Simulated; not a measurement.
The reference is ZnS in the rock salt structure (space group Fm-3m, No. 225; a = 5.0181 Å; a hypothetical phase, not in the database extracts checked; relaxed with 0.1 eV smearing). Axes: x, y, z lie along the cube axes.

Calculations: PBEsol, spin-orbit coupling left out.

A first run, uniaxial strain ε_yy = −1.19 %, gives secant values C11 ≈ 170 GPa and C12 ≈ 70 GPa from its stress. A second run applies biaxial strain −1.13 %, plane normal [001], relaxed out of plane.

Q: What does linear elasticity predict for −ε⊥/ε∥ in the second run, and what does the run give?

A: Linear elasticity: 2 C12/C11 = 0.82. The run gives 0.89; any difference comes from nonlinear terms at these strains and numerical noise.

No phonon test of stability was made. All final runs are without spin polarisation.
